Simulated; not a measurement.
Consider the energy of one form of Si(CN2)2 over another. The value is E(A) − E(B), in meV per atom.

A: Si(CN2)2 (Imma), 14 atoms in the cell; this is a structure built by hand that this text hasn't matched to a measured one; metallic (partly filled levels) with PBE, k-point mesh 8×8×8 on the run's own vectors.
```yaml
crystal:
  lattice:
    - [-2.39469, -2.81097, 3.94564]
    - [-2.39469, 2.81097, 3.94564]
    - [-4.78937, 0.00000, 0.00000]
  atoms:
    - { symbol: C, position: [0.00000, 0.50000, 0.50000] }
    - { symbol: C, position: [0.00000, 0.50000, 0.00000] }
    - { symbol: Si, position: [0.00000, 0.00000, 0.00000] }
    - { symbol: Si, position: [0.50000, 0.50000, 0.00000] }
    - { symbol: C, position: [0.65541, 0.15541, 0.59459] }
    - { symbol: C, position: [0.34459, 0.84459, 0.40541] }
    - { symbol: N, position: [0.27895, 0.77895, 0.71720] }
    - { symbol: N, position: [0.27895, 0.77895, 0.22489] }
    - { symbol: N, position: [0.20399, 0.32783, 0.23409] }
    - { symbol: N, position: [0.82783, 0.70399, 0.23409] }
    - { symbol: N, position: [0.72105, 0.22105, 0.28280] }
    - { symbol: N, position: [0.72105, 0.22105, 0.77511] }
    - { symbol: N, position: [0.79601, 0.67217, 0.76591] }
    - { symbol: N, position: [0.17217, 0.29601, 0.76591] }
```

B: Si(CN2)2 (spinel, Fd-3m), 14 atoms in the cell; this is a structure built by hand that this text hasn't matched to a measured one, k-point mesh 8×8×8 on the run's own vectors.
```
C2N4Si
1.0
    0.00000     3.62759     3.62759
    3.62759     0.00000     3.62759
    3.62759     3.62759     0.00000
C Si N
4 2 8
Direct
  0.12500   0.12500   0.12500
  0.12500   0.62500   0.12500
  0.12500   0.12500   0.62500
  0.62500   0.12500   0.12500
  0.75000   0.75000   0.75000
  0.50000   0.50000   0.50000
  0.36130   0.36130   0.36130
  0.36130   0.91611   0.36130
  0.36130   0.36130   0.91611
  0.91611   0.36130   0.36130
  0.88870   0.88870   0.88870
  0.88870   0.33389   0.88870
  0.88870   0.88870   0.33389
  0.33389   0.88870   0.88870
```

Computed with an electronic-structure code (plane waves, PAW), its PAW set soft_1, cutoff 420 eV, 500 eV for r2SCAN. The structures are at rest with PBE; other levels are single points on them. HSE06 runs on coarser k-point meshes, mended by the PBE difference between the two meshes. Neutral cells; Fermi-Dirac smearing of at most 0.05 eV in the solids, energies taken to zero width. The lattices are those relaxed with PBE, so at other levels the solids can be strained, which adds to the spread. A dispersion term (D3(BJ), or D4 for r2SCAN) was computed beside these levels and is taken off wherever the name lacks it. Space groups of crystals are read within 0.01 Å. Static lattices, no vibrational contributions. No structure search was made; lower ones may exist. No phonons were computed, so the higher form may be unstable once its symmetry is let go.

**Question.** What is the computed value (HSE06)?

**Answer.** -460 meV/atom for A less B, so Si(CN2)2 (Imma) (A) lies lower.

**Question.** What do the other levels give, and how wide is the spread?

**Answer.** 
```json
[
 {"Functional": "r2SCAN", "value (meV/atom)": "-484", "less HSE06": "-24"}
]
```

The levels shown span 24 meV/atom, from r2SCAN (-484) to HSE06 (-460).

The program is an electronic-structure code.
